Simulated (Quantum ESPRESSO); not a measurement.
**Worked example: self-consistent single point of Ni3Al (Pm-3m, 4 atoms in the cell) in Quantum ESPRESSO**

Level of theory: PBE, PSlibrary ultrasoft (PBE) pseudopotentials (plane waves; Quantum ESPRESSO).

Input as run:

```fortran
&CONTROL
 calculation = 'scf',
 outdir = './tmp',
 pseudo_dir = './',
 verbosity = 'high',
 tprnfor = .true.,
 tstress = .true.,
/
&SYSTEM
 ibrav = 0,
 nat = 4,
 ntyp = 2,
 ecutwfc = 50,
 ecutrho = 300,
 occupations = 'smearing',
 smearing = 'mp',
 degauss = 0.0099958,
 nspin = 2,
 starting_magnetization(2) = 0.050,
/
&ELECTRONS
 conv_thr = 1.0d-10,
 mixing_beta = 0.5,
/
ATOMIC_SPECIES
Al    26.9815  Al.pbe-n-rrkjus_psl.1.0.0.UPF
Ni    58.6934  Ni.pbe-n-rrkjus_psl.1.0.0.UPF
ATOMIC_POSITIONS {crystal}
Al    0.0000000000    0.0000000000    0.0000000000
Ni    0.0000000000    0.5000000000    0.5000000000
Ni    0.5000000000    0.0000000000    0.5000000000
Ni    0.5000000000    0.5000000000    0.0000000000
K_POINTS {automatic}
6 6 6  0 0 0
CELL_PARAMETERS {angstrom}
   3.6249780000     0.0000000000     0.0000000000
   0.0000000000     3.6249780000     0.0000000000
   0.0000000000     0.0000000000     3.6249780000
```

Output (repeated stretches shortened):

```
     file Ni.pbe-n-rrkjus_psl.1.0.0.UPF: wavefunction(s)  3D renormalized
     Message from routine setup:
     using ibrav=0 with symmetry is DISCOURAGED, use correct ibrav instead
     G-vector sticks info
     --------------------
     sticks:   dense  smooth     PW     G-vecs:    dense   smooth      PW
     Sum        1117     749    233                28257    15419    2601

     bravais-lattice index     =            0
     lattice parameter (alat)  =       6.8502  a.u.
     unit-cell volume          =     321.4495 (a.u.)^3
     number of atoms/cell      =            4
     number of atomic types    =            2
     number of electrons       =        33.00
     number of Kohn-Sham states=           21
     kinetic-energy cutoff     =      50.0000  Ry
     charge density cutoff     =     300.0000  Ry
     scf convergence threshold =      1.0E-10
     mixing beta               =       0.5000
     number of iterations used =            8  plain     mixing
     Exchange-correlation= PBE
                           (   1   4   3   4   0   0   0)

     crystal axes: (cart. coord. in units of alat)
               a(1) = (   1.000000   0.000000   0.000000 )
               a(2) = (   0.000000   1.000000   0.000000 )
               a(3) = (   0.000000   0.000000   1.000000 )

     reciprocal axes: (cart. coord. in units 2 pi/alat)
               b(1) = (  1.000000  0.000000  0.000000 )
               b(2) = (  0.000000  1.000000  0.000000 )
               b(3) = (  0.000000  0.000000  1.000000 )

     ./Al.pbe-n-rrkjus_psl.1.0.0.UPF
     Pseudo is Ultrasoft + core correction, Zval =  3.0
     Using radial grid of 1135 points,  6 beta functions with:
     Q(r) pseudized with 0 coefficients

     ./Ni.pbe-n-rrkjus_psl.1.0.0.UPF
     Pseudo is Ultrasoft + core correction, Zval = 10.0
     Using radial grid of 1195 points,  6 beta functions with:
     Q(r) pseudized with 0 coefficients

   [... lines left out ...]
         2        Ni     tau(   2) = (   0.0000000   0.5000000   0.5000000  )
         3        Ni     tau(   3) = (   0.5000000   0.0000000   0.5000000  )
         4        Ni     tau(   4) = (   0.5000000   0.5000000   0.0000000  )

   Crystallographic axes

     site n.     atom                  positions (cryst. coord.)
         1        Al     tau(   1) = (  0.0000000  0.0000000  0.0000000  )
         2        Ni     tau(   2) = (  0.0000000  0.5000000  0.5000000  )
         3        Ni     tau(   3) = (  0.5000000  0.0000000  0.5000000  )
         4        Ni     tau(   4) = (  0.5000000  0.5000000  0.0000000  )

     number of k points=    20  Methfessel-Paxton smearing, width (Ry)=  0.0100
                       cart. coord. in units 2pi/alat
        k(    1) = (   0.0000000   0.0000000   0.0000000), wk =   0.0046296
        k(    2) = (   0.0000000   0.0000000   0.1666667), wk =   0.0277778
        k(    3) = (   0.0000000   0.0000000   0.3333333), wk =   0.0277778
   [... 17 lines left out ...]

     Dense  grid:    28257 G-vectors     FFT dimensions: (  40,  40,  40)

     Smooth grid:    15419 G-vectors     FFT dimensions: (  32,  32,  32)

     Initial potential from superposition of free atoms

     starting charge      32.9970, renormalised to      33.0000
     Self-consistent Calculation

     iteration #  1     ecut=    50.00 Ry     beta= 0.50
     Davidson diagonalization with overlap

---- Real-time Memory Report at c_bands before calling an iterative solver
           138 MiB given to the printing process from OS
            53 MiB allocation reported by mallinfo(arena+hblkhd)
------------------
     ethr =  1.00E-02,  avg # of iterations =  2.8

     total energy              =    -306.68859984 Ry
     estimated scf accuracy    <       0.33725305 Ry

     total magnetization       =     0.63 Bohr mag/cell
     absolute magnetization    =     0.66 Bohr mag/cell

     iteration #  2     ecut=    50.00 Ry     beta= 0.50
     Davidson diagonalization with overlap

---- Real-time Memory Report at c_bands before calling an iterative solver
           177 MiB given to the printing process from OS
            69 MiB allocation reported by mallinfo(arena+hblkhd)
------------------
     ethr =  1.02E-03,  avg # of iterations =  3.5

     total energy              =    -306.74782755 Ry
   [... lines left out ...]
           184 MiB given to the printing process from OS
            76 MiB allocation reported by mallinfo(arena+hblkhd)
------------------
     ethr =  3.94E-11,  avg # of iterations =  2.3

     total energy              =    -306.89585069 Ry
     estimated scf accuracy    <          1.3E-09 Ry

     total magnetization       =     0.75 Bohr mag/cell
     absolute magnetization    =     0.95 Bohr mag/cell

     iteration # 13     ecut=    50.00 Ry     beta= 0.50
     Davidson diagonalization with overlap

---- Real-time Memory Report at c_bands before calling an iterative solver
           184 MiB given to the printing process from OS
            76 MiB allocation reported by mallinfo(arena+hblkhd)
------------------
     ethr =  3.93E-12,  avg # of iterations =  4.8

     Magnetic moment per site  (integrated on atomic sphere of radius R)
     atom   1 (R=0.292)  charge=  1.3198  magn= -0.0208
     atom   2 (R=0.292)  charge=  8.8654  magn=  0.2792
     atom   3 (R=0.292)  charge=  8.8654  magn=  0.2792
     atom   4 (R=0.292)  charge=  8.8654  magn=  0.2792
     End of self-consistent calculation

 ------ SPIN UP ------------

          k = 0.0000 0.0000 0.0000 (  1935 PWs)   bands (ev):

     2.0247   7.6192   8.2880   8.2880   8.6264   8.6264   8.6264  10.3952
    10.3952  10.3952  11.1184  11.1184  11.4396  11.6187  11.6187  11.6187
    12.4956  12.4956  12.4956  17.9107  17.9107

     occupation numbers
     1.0000   1.0000   1.0000   1.0000   1.0000   1.0000   1.0000   1.0000
     1.0000   1.0000   1.0000   1.0000   1.0143   0.8628   0.8628   0.8628
    -0.0000  -0.0000  -0.0000  -0.0000  -0.0000

          k = 0.0000 0.0000 0.1667 (  1919 PWs)   bands (ev):

     2.3486   7.6513   8.0945   8.4844   8.6731   8.6731   8.6981  10.2269
    10.2269  10.3191  10.9184  11.1192  11.1325  11.1325  11.3291  11.4636
    11.6189  13.4035  13.4035  17.9144  18.2830

     occupation numbers
     1.0000   1.0000   1.0000   1.0000   1.0000   1.0000   1.0000   1.0000
     1.0000   1.0000   1.0000   1.0000   1.0000   1.0000   1.0007   1.0218
     0.8619  -0.0000  -0.0000  -0.0000  -0.0000

   [... 18 blocks of this kind left out ...]

 ------ SPIN DOWN ----------

          k = 0.0000 0.0000 0.0000 (  1935 PWs)   bands (ev):

     1.9886   7.7354   8.4462   8.4462   8.8985   8.8985   8.8985  10.6409
    10.6409  10.6409  11.3504  11.3504  11.7228  12.0121  12.0121  12.0121
    12.4528  12.4528  12.4528  18.0055  18.0055

     occupation numbers
     1.0000   1.0000   1.0000   1.0000   1.0000   1.0000   1.0000   1.0000
     1.0000   1.0000   1.0014   1.0014   0.2742  -0.0017  -0.0017  -0.0017
    -0.0000  -0.0000  -0.0000  -0.0000  -0.0000

          k = 0.0000 0.0000 0.1667 (  1919 PWs)   bands (ev):

     2.3124   7.7501   8.2247   8.6480   8.9321   8.9321   8.9765  10.4596
    10.4596  10.5579  11.1162  11.3508  11.4443  11.4443  11.5427  11.6086
    12.0123  13.4616  13.4616  18.0005  18.3483

     occupation numbers
     1.0000   1.0000   1.0000   1.0000   1.0000   1.0000   1.0000   1.0000
     1.0000   1.0000   1.0000   1.0014   1.0156   1.0156   1.0293   0.9019
    -0.0017  -0.0000  -0.0000  -0.0000  -0.0000

   [... 18 blocks of this kind left out ...]

     the Fermi energy is    11.6849 ev

!    total energy              =    -306.89585069 Ry
     estimated scf accuracy    <          3.1E-11 Ry
     smearing contrib. (-TS)   =       0.00019439 Ry
     internal energy E=F+TS    =    -306.89604508 Ry

     The total energy is F=E-TS. E is the sum of the following terms:
     one-electron contribution =     -60.96017924 Ry
     hartree contribution      =      76.29634394 Ry
     xc contribution           =    -127.91836798 Ry
     ewald contribution        =    -194.31384180 Ry

     total magnetization       =     0.75 Bohr mag/cell
     absolute magnetization    =     0.95 Bohr mag/cell

     convergence has been achieved in  13 iterations

     Forces acting on atoms (cartesian axes, Ry/au):

     atom    1 type  1   force =     0.00000000    0.00000000    0.00000000
   [... zero for the other atoms too ...]

     Total force =     0.000000     Total SCF correction =     0.000000

          total   stress  (Ry/bohr**3)                   (kbar)     P=      -85.34
  -0.00058013   0.00000000   0.00000000          -85.34        0.00        0.00
   0.00000000  -0.00058013   0.00000000            0.00      -85.34        0.00
   0.00000000   0.00000000  -0.00058013            0.00        0.00      -85.34

   JOB DONE.
```

The run converged in 13 iterations.

The starting cell has typed, rounded lattice constants, without a prior relaxation at this level. Its lattice was rescaled by a random factor within 2.5 % of one. The magnetic order is the one reached from the typed start; others were not searched systematically. With a pressure of about -9 GPa the cell is away from its equilibrium volume at this level.

Cost on one core of a shared machine: roughly 60 s.
